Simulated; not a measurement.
The parent structure is TiAl (space group P4/mmm, No. 123; relaxed with 0.1 eV smearing).

```xyz
2
Lattice="2.8241 0.0000 0.0000 0.0000 2.8241 0.0000 0.0000 0.0000 4.0748" Properties=species:S:1:pos:R:3 pbc="T T T"
Ti     0.0000     0.0000     0.0000
Al     1.4120     1.4120     2.0374
```

Cartesian axes are those of the cell as printed.

The values are results of PBE/PAW, without spin-orbit coupling, not measurements.

It is then changed as follows: tensor shear ε_xz = +1.43 % (engineering shear γ = 0.0286); the atoms relax in the strained cell.

### Question
Predict the stress tensor and what it implies for the stiffness.

### Answer
Stress of the strained cell less that of the base (GPa, compression positive):
```
    0.1     0.0    -3.2
    0.0     0.1     0.0
   -3.2     0.0     0.1
```

Then −Δσ/γ with γ = 2ε = 0.0286 gives secant stiffness values (nonlinear terms included at this strain): C55 ≈ 111 GPa.

As a check, the harmonic strain energy −½ V₀ Δσ:ε is 4.6 meV/atom; the computed energy rise is 4.6 meV/atom.

Stability against distortions was not tested. All final runs are without spin polarisation.
